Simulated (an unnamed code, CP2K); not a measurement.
A CP2K input for a self-consistent single point of Sr2MoO4 (I4/mmm, 7 atoms in the cell) (DFT LDA (Pade form), GPW, DZVP-MOLOPT-SR-GTH basis, GTH-PADE potentials (GTH_POTENTIALS)):

```
&GLOBAL
  PROJECT bulk
  RUN_TYPE ENERGY_FORCE
  PRINT_LEVEL MEDIUM
&END GLOBAL
&FORCE_EVAL
  METHOD Quickstep
  STRESS_TENSOR ANALYTICAL
  &DFT
    BASIS_SET_FILE_NAME BASIS_MOLOPT
    POTENTIAL_FILE_NAME GTH_POTENTIALS
    &QS
      METHOD GPW
      EPS_DEFAULT 1E-10
    &END QS
    &MGRID
      CUTOFF 500
      REL_CUTOFF 50
      NGRIDS 5
    &END MGRID
    &SCF
      SCF_GUESS ATOMIC
      EPS_SCF 1E-7
      MAX_SCF 100
      ADDED_MOS 10
      &DIAGONALIZATION
        ALGORITHM STANDARD
      &END DIAGONALIZATION
      &MIXING
        METHOD BROYDEN_MIXING
        ALPHA 0.2
        NBUFFER 12
      &END MIXING
      &SMEAR ON
        METHOD GAUSSIAN
        SIGMA [eV] 0.05
      &END SMEAR
    &END SCF
    &KPOINTS
      SCHEME MONKHORST-PACK 7 7 7
    &END KPOINTS
    &XC
      &XC_FUNCTIONAL PADE
      &END XC_FUNCTIONAL
    &END XC
    &PRINT
      &MO
        EIGENVALUES T
        OCCUPATION_NUMBERS T
        NDIGITS 8
        FILENAME mo
        &EACH
          QS_SCF 0
        &END EACH
        ADD_LAST NUMERIC
      &END MO
      &MULLIKEN ON
      &END MULLIKEN
    &END PRINT
  &END DFT
  &SUBSYS
    &CELL
      A 7.04402800 0.00000000 0.00000000
      B 4.89187800 5.06832000 0.00000000
      C -5.96795300 -2.53416000 2.75316300
      PERIODIC XYZ
    &END CELL
    &COORD
      SCALED
      Sr       0.35106000     0.35106000     0.00000000
      Sr       0.64894000     0.64894000     0.00000000
      Mo       0.00000000     0.00000000     0.00000000
      O        0.50000000     0.00000000     0.50000000
      O        0.00000000     0.50000000     0.50000000
      O        0.83682000     0.83682000     0.00000000
      O        0.16318000     0.16318000     0.00000000
    &END COORD
    &KIND Sr
      BASIS_SET DZVP-MOLOPT-SR-GTH
      POTENTIAL GTH-PADE-q10
    &END KIND
    &KIND Mo
      BASIS_SET DZVP-MOLOPT-SR-GTH
      POTENTIAL GTH-PADE-q14
    &END KIND
    &KIND O
      BASIS_SET DZVP-MOLOPT-SR-GTH
      POTENTIAL GTH-PADE-q6
    &END KIND
  &END SUBSYS
  &PRINT
    &FORCES ON
    &END FORCES
    &STRESS_TENSOR ON
    &END STRESS_TENSOR
  &END PRINT
&END FORCE_EVAL
```

Q: Translate this input to the unnamed code.

A: This is the input that was run; spellings and numerical settings could be chosen otherwise.

Unnamed-code input:
```yaml
# Sr2MoO4
crystal:
  lattice:
    - [-1.946780, 1.946780, 6.483705]
    - [1.946780, -1.946780, 6.483705]
    - [1.946780, 1.946780, -6.483705]
  atoms:
    - { symbol: Sr, position_ang: [-0.000000, 0.000000, 4.552339] }
    - { symbol: Sr, position_ang: [0.000000, -0.000000, 8.415071] }
    - { symbol: Mo, position_ang: [0.000000, 0.000000, 0.000000] }
    - { symbol: O, position_ang: [0.000000, 1.946780, 0.000000] }
    - { symbol: O, position_ang: [1.946780, 0.000000, 0.000000] }
    - { symbol: O, position_ang: [-0.000000, 0.000000, 10.851388] }
    - { symbol: O, position_ang: [-0.000000, 0.000000, 2.116022] }
kpoints:
  mp_grid: { grid: [7, 7, 7] }
hamiltonian:
  xc: lda
  pseudopotentials: { paw: { folder: ./paw }, kind: paw }
scf:
  occupations: { method: gaussian, width: 0.05 eV }
output:
  forces: true
  eigenvalues: true
  stress: true
```

Basis, cutoffs, solver keys and any potentials are the target program's own. This input uses DFT, LDA (PW92), plane waves, PAW files made with PBE. LDA parametrisations can differ slightly between programs.

The starting cell comes from a database of computed structures (which also holds hypothetical and non-ambient phases and stackings), without a prior relaxation at this level.
